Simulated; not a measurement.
The parent structure is HgSe in the zinc blende structure (space group F-43m, No. 216).

```
CELL_PARAMETERS angstrom
      0.00000     3.09174     3.09174
      3.09174     0.00000     3.09174
      3.09174     3.09174     0.00000
ATOMIC_POSITIONS crystal
  Se 0.25000 0.25000 0.25000
  Hg 0.00000 0.00000 0.00000
```

Cartesian axes are those of the cell as printed.

All numbers come from r2SCAN, spin-orbit coupling left out.

Before the change:

The pressure is 0.0 GPa.

Perturbation: the cell is compressed by 4.83 % along x with no lateral relaxation, atoms relaxed at fixed cell.

Question: What happens to the energy relative to the base?

Answer: The energy goes up by 13 meV/atom.

Question: Predict the new valley order.

Answer: The valley order (the lowest conduction-band minima on the path, energy above the VBM, named in the base's zone) comes out as Γ 0.04 eV; L along [1-1-1] 1.35 eV.

Question: Predict the new pressure.

Answer: The pressure (mean of the normal stresses, compression positive) goes from zero to 2.7 GPa.

With Hg present, leaving out spin-orbit coupling can change the band edges. The cells carry an imposed strain or load. No phonon test of stability was made. All final runs are without spin polarisation. Gaps under 0.05 eV, about the width of the smearing, are given as zero.
